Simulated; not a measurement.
A (7,7) arsenic nanotube, off equilibrium:

```yaml
crystal:
  lattice:
    - [26.50000, 0.00000, 0.00000]
    - [0.00000, 26.50000, 0.00000]
    - [0.00000, 0.00000, 3.61000]
  atoms:
    - { symbol: As, position: [0.73381, 0.53524, 0.50000] }
    - { symbol: As, position: [0.77643, 0.58527, 0.00000] }
    - { symbol: As, position: [0.69537, 0.63320, 0.00000] }
    - { symbol: As, position: [0.71206, 0.69676, 0.50000] }
    - { symbol: As, position: [0.61823, 0.70478, 0.50000] }
    - { symbol: As, position: [0.60569, 0.76929, 0.00000] }
    - { symbol: As, position: [0.51767, 0.73579, 0.00000] }
    - { symbol: As, position: [0.47838, 0.78848, 0.50000] }
    - { symbol: As, position: [0.41361, 0.72011, 0.50000] }
    - { symbol: As, position: [0.35536, 0.75053, 0.00000] }
    - { symbol: As, position: [0.32667, 0.66083, 0.00000] }
    - { symbol: As, position: [0.26098, 0.66296, 0.50000] }
    - { symbol: As, position: [0.27405, 0.56970, 0.50000] }
    - { symbol: As, position: [0.21395, 0.54312, 0.00000] }
    - { symbol: As, position: [0.26619, 0.46476, 0.00000] }
    - { symbol: As, position: [0.22357, 0.41473, 0.50000] }
    - { symbol: As, position: [0.30463, 0.36680, 0.50000] }
    - { symbol: As, position: [0.28794, 0.30324, 0.00000] }
    - { symbol: As, position: [0.38177, 0.29522, 0.00000] }
    - { symbol: As, position: [0.39431, 0.23071, 0.50000] }
    - { symbol: As, position: [0.48233, 0.26421, 0.50000] }
    - { symbol: As, position: [0.52162, 0.21152, 0.00000] }
    - { symbol: As, position: [0.58639, 0.27989, 0.00000] }
    - { symbol: As, position: [0.64464, 0.24947, 0.50000] }
    - { symbol: As, position: [0.67333, 0.33917, 0.50000] }
    - { symbol: As, position: [0.73902, 0.33704, 0.00000] }
    - { symbol: As, position: [0.72595, 0.43030, 0.00000] }
    - { symbol: As, position: [0.78605, 0.45688, 0.50000] }
```

Level of theory: PBE (plane waves to 420 eV, PAW). Mesh 1×1×10. No spin polarisation. One-dimensional cell, images about 11 Å apart. A hypothetical model, rolled from the flat sheet. Values not marked SOC lack spin–orbit coupling. Fermi–Dirac width 0.02 eV.

Question: What forces act on the atoms (eV/Å, in the order given)?

Answer: 
```csv
atom,Fx,Fy,Fz
As1,0.006,0.091,0.000
As2,0.050,-0.061,0.000
As3,-0.034,0.085,0.000
As4,0.071,-0.033,0.000
As5,-0.068,0.061,0.000
As6,0.079,0.001,0.000
As7,-0.088,0.026,0.000
As8,0.071,0.035,0.000
As9,-0.090,-0.014,0.000
As10,0.048,0.062,0.000
As11,-0.075,-0.052,0.000
As12,0.017,0.077,0.000
As13,-0.045,-0.080,0.000
As14,-0.019,0.077,0.000
As15,-0.006,-0.091,0.000
As16,-0.050,0.061,0.000
As17,0.034,-0.085,0.000
As18,-0.071,0.033,0.000
As19,0.068,-0.061,0.000
As20,-0.079,-0.001,0.000
As21,0.088,-0.026,0.000
As22,-0.071,-0.035,0.000
As23,0.090,0.014,0.000
As24,-0.048,-0.062,0.000
As25,0.075,0.052,0.000
As26,-0.017,-0.077,0.000
As27,0.045,0.080,0.000
As28,0.019,-0.077,0.000
```
